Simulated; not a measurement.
Functionals compared on a constructed model of the (111) surface of silicon, (√3x√3)R30° Au adatom at H3 (bottom of the slab: 3 H on 3 bottom sites), in the program (plane waves, PAW). The structure was relaxed with PBE; the other rows are single points on it. Cutoff 420 eV (500 eV for r2SCAN).

Slab: 28 atoms, 13.0 Å thick at the start with caps and adatoms (thin: gaps and levels are the slab's own); k 5x5x1, smearing 0.025 eV, dipole-corrected; 6 atoms held, the rest relaxed; start symmetry kept, larger cells not searched; no spin (no spin-polarised run to compare, though such a face may carry moments), no spin-orbit, no U. The slab shows no gap on its mesh. In PBE it is, or lies within 0.01 eV a 1x1 cell of, the lowest of the 2 structures of its composition computed so far; subsurface sites and larger cells were not tried. These notes are the PBE run's.

```tsv
functional	work function of the top face (eV)	rough cost of the single point
PBE	4.86	–
r2SCAN	4.94	roughly 80 core-seconds
```

The program is an electronic-structure code.
